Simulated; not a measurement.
Starting geometry of a relaxation of a model of amorphous hafnia (Hf$_{16}$O$_{32}$), as a machine-learned potential (CHGNet) left it. It is a model cell: composition and starting density were chosen by hand, and all elements were melted together.

```xyz
48
Lattice="8.7464 0.0000 0.0000 0.0000 8.7464 0.0000 0.0000 0.0000 8.7464" Properties=species:S:1:pos:R:3 pbc="T T T"
Hf     6.6071     4.9148     3.2932
Hf     6.0728     7.9959     3.2194
Hf     4.4920     0.6542     6.4794
Hf     5.1356     6.2726     0.0097
Hf     8.2942     3.7726     8.0480
Hf     2.7658     0.0376     0.6023
Hf     3.4705     6.4792     5.1344
Hf     1.6864     5.4952     1.9027
Hf     7.2643     6.5175     6.2533
Hf     1.2093     0.9022     6.4672
Hf     0.6157     7.9533     3.6982
Hf     5.4529     2.3610     0.7358
Hf     1.0414     4.0361     4.9089
Hf     4.7969     3.9269     6.5045
Hf     7.8435     8.7293     0.7391
Hf     3.0799     2.0477     3.3855
O      0.3885     7.0807     1.7898
O      3.5882     1.7588     1.3566
O      0.0314     8.1599     5.7365
O      4.5014     4.2738     8.5494
O      5.8218     0.4261     1.4906
O      7.8640     0.2712     2.8694
O      7.0183     7.6126     8.0116
O      2.8423     1.3712     7.5327
O      1.7106     6.1909     4.0082
O      5.6874     8.4388     5.1747
O      2.9428     4.5728     5.7805
O      6.2546     4.4838     5.2260
O      3.1355     6.6163     1.0242
O      2.1999     0.1881     2.7199
O      5.5302     2.1654     7.3622
O      7.4460     6.7331     4.1199
O      8.5139     4.3112     3.3731
O      5.7113     3.4377     2.3462
O      4.3174     8.1533     8.1674
O      4.2540     2.2049     5.0344
O      0.8893     0.1783     8.5146
O      4.7426     6.3631     3.6958
O      2.4047     3.8653     3.0532
O      4.9045     6.1402     6.6105
O      1.4698     1.9444     4.6132
O      0.0814     5.2414     6.3122
O      0.9354     4.4388     0.4529
O      0.2380     2.6818     6.5455
O      6.7790     5.0269     7.8573
O      2.8079     8.3390     5.6070
O      6.2556     6.4104     1.7286
O      7.5827     2.0835     0.3445
```

The numbers are results of PBE, scalar-relativistic without spin-orbit coupling (plane waves to 420 eV, PAW), not measurements. Sampling: one k-point at (1/4, 1/4, 1/4); Fermi-Dirac width 0.02 eV; no spin polarisation. The cell is held.

Cut-offs for bonds: Hf-Hf 3.34 Å, Hf-O 2.92 Å, O-O 1.58 Å. Two cations that share two anions don't count as bonded, nor two that share one unless they lie closer than Hf-Hf 3.25 Å.

What does the relaxation do?

The energy falls by 5 meV/atom in 8 steps, and the largest force component goes from 0.42 to 0.021 eV/Å. The calculation finished and met its thresholds. Stress components of up to 4.1 GPa stay. Mean coordination at one set of cut-offs (metal atoms count anions alone where O, N, F or Cl are present): Hf 6.12 to 6.31, O 3.06 to 3.16.

Which 6 atoms move most, and how (Å, apart from the cell's own change and a common shift)?


| atom | dx | dy | dz |
|---|---|---|---|
| O26 | -0.58 | -0.03 | -0.31 |
| O38 | 0.03 | -0.19 | -0.08 |
| O46 | -0.19 | 0.03 | 0.01 |
| Hf7 | 0.09 | 0.11 | -0.05 |
| O28 | 0.11 | -0.06 | 0.03 |
| O36 | -0.07 | 0.10 | 0.05 |
